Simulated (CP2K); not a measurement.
Worked example: zone-centre phonon calculation of SnS2 (P-3m1, 3 atoms in the cell) in CP2K.

Method of the run: PBE, GPW, DZVP-MOLOPT-SR-GTH basis, GTH-PBE potentials (GTH_POTENTIALS) run with CP2K.

```
CELL_PARAMETERS angstrom
      3.68607     0.00000     0.00000
     -1.84303     3.19223     0.00000
      0.00000     0.00000     6.24876
ATOMIC_POSITIONS crystal
  Sn 0.00000 0.00000 0.00000
  S  0.33333 0.66667 0.23465
  S  0.66667 0.33333 0.76535
```

Reference input (self-consistent single point, DFT PBE, GPW, DZVP-MOLOPT-SR-GTH basis, GTH-PBE potentials (GTH_POTENTIALS)): CUTOFF = 400 Ry; REL_CUTOFF = 60 Ry; SMEAR/METHOD = FERMI_DIRAC; ELECTRONIC_TEMPERATURE = 580.23 K; KPOINTS/SCHEME = MONKHORST-PACK 7 7 4; GAMMA_CENTERED = T; XC_FUNCTIONAL = PBE; Sn/BASIS_SET = DZVP-MOLOPT-SR-GTH; Sn/POTENTIAL = GTH-PBE-q4; S/BASIS_SET = DZVP-MOLOPT-SR-GTH; S/POTENTIAL = GTH-PBE-q6; METHOD = GPW. This run's input differs from it in these lines:

```diff
@@ -2,3 +2,3 @@
   PROJECT sns2
-  RUN_TYPE ENERGY_FORCE
+  RUN_TYPE VIBRATIONAL_ANALYSIS
   PRINT_LEVEL LOW
@@ -7,3 +7,2 @@
   METHOD Quickstep
-  STRESS_TENSOR ANALYTICAL
   &DFT
@@ -14,2 +13,3 @@
       EPS_DEFAULT 1E-10
+      EXTRAPOLATION USE_GUESS
     &END QS
@@ -22,3 +22,3 @@
       SCF_GUESS ATOMIC
-      EPS_SCF 1E-7
+      EPS_SCF 1E-8
       MAX_SCF 100
@@ -47,12 +47,2 @@
     &PRINT
-      &MO
-        EIGENVALUES T
-        OCCUPATION_NUMBERS T
-        NDIGITS 8
-        FILENAME mo
-        &EACH
-          QS_SCF 0
-        &END EACH
-        ADD_LAST NUMERIC
-      &END MO
       &MULLIKEN OFF
@@ -85,6 +75,13 @@
     &END FORCES
-    &STRESS_TENSOR ON
-    &END STRESS_TENSOR
   &END PRINT
 &END FORCE_EVAL
+&VIBRATIONAL_ANALYSIS
+  DX 0.01
+  FULLY_PERIODIC T
+  NPROC_REP 1
+  &PRINT
+    &PROGRAM_RUN_INFO ON
+    &END PROGRAM_RUN_INFO
+  &END PRINT
+&END VIBRATIONAL_ANALYSIS
```

Output (repeated stretches shortened):

```
 GLOBAL| Method name                                                        CP2K
 GLOBAL| Project name                                                       sns2
 GLOBAL| Run type                                           VIBRATIONAL_ANALYSIS

 TOTAL NUMBERS AND MAXIMUM NUMBERS

  Total number of            - Atomic kinds:                                   2
   [... lines left out ...]
     1 Sn  -3.663227E-02  5.909921E-01 -5.776549E-11 -2.195604E-06
     2 Sn  -5.909245E-01 -3.662806E-02  1.172307E-05  9.625017E-07
     3 Sn  -1.066632E-05 -2.857997E-06 -2.716516E-06 -5.922107E-01
     4 S    3.529435E-02 -5.694029E-01 -3.376850E-06  2.111584E-06
     5 S    5.686514E-01  3.524759E-02 -4.287443E-05  8.169232E-09
     6 S   -1.971130E-05  8.983737E-07 -7.071037E-01  5.697784E-01
     7 S    3.520995E-02 -5.680504E-01  3.377124E-06  2.111330E-06
     8 S    5.688729E-01  3.526113E-02  2.238726E-05  2.662339E-06
     9 S    6.554659E-06  2.520219E-06  7.071099E-01  5.697711E-01

 VIB| Frequencies after removal of the rotations and translations

 VIB| Internal  Low frequencies ---
 VIB|  8.6716636E-01  8.6718088E-01  8.7888330E-01  8.7896457E-01  1.9378774E+00
 VIB|  2.4411460E+00

 VIB|                        NORMAL MODES - CARTESIAN DISPLACEMENTS
 VIB|
 VIB|                         1                    2                    3
 VIB|Frequency (cm^-1)  2.0437865613E+02    2.0438036768E+02    2.0575478055E+02
 VIB|Red.Masses (a.u.)  3.2065007513E+01    3.2065000226E+01    4.3098331719E+01
 VIB|Frc consts (a.u.)  5.0686682747E-02    5.0687520174E-02    6.9048106484E-02
  ATOM  EL               X     Y     Z       X     Y     Z       X     Y     Z
     1  Sn              0.00 -0.00 -0.00   -0.00 -0.00 -0.00   -0.02 -0.36  0.00
     2  S               0.71  0.04 -0.00   -0.04  0.71 -0.00    0.04  0.66 -0.00
     3  S              -0.71 -0.04  0.00    0.04 -0.71  0.00    0.04  0.66  0.00

 VIB|                         4                    5                    6
 VIB|Frequency (cm^-1)  2.0576429273E+02    3.0552550638E+02    3.4291083273E+02
 VIB|Red.Masses (a.u.)  4.3098318578E+01    3.2065000003E+01    4.3098332141E+01
 VIB|Frc consts (a.u.)  6.9054469855E-02    1.1327071301E-01    1.9178485939E-01
  ATOM  EL               X     Y     Z       X     Y     Z       X     Y     Z
     1  Sn              0.36 -0.02 -0.00   -0.00  0.00 -0.00    0.00  0.00  0.36
     2  S              -0.66  0.04  0.00   -0.00 -0.00 -0.71   -0.00  0.00 -0.66
     3  S              -0.66  0.04  0.00    0.00  0.00  0.71   -0.00 -0.00 -0.66
```

The run converged in 13 iterations. 

Summary of the result:
```
Quantity                                                                        Result
--------------------------------------------------------  ----------------------------
Zone-centre frequencies (cm⁻¹; negative means imaginary)  204, 204, 206, 206, 306, 343
```

The starting cell comes from a database of computed structures (which also holds hypothetical and non-ambient phases and stackings), without a prior relaxation at this level. Its lattice was rescaled by a random factor within 2.5 % of one. Values carry the incompleteness of an atom-centred basis.

Cost on one core of a shared machine: roughly 4 min.
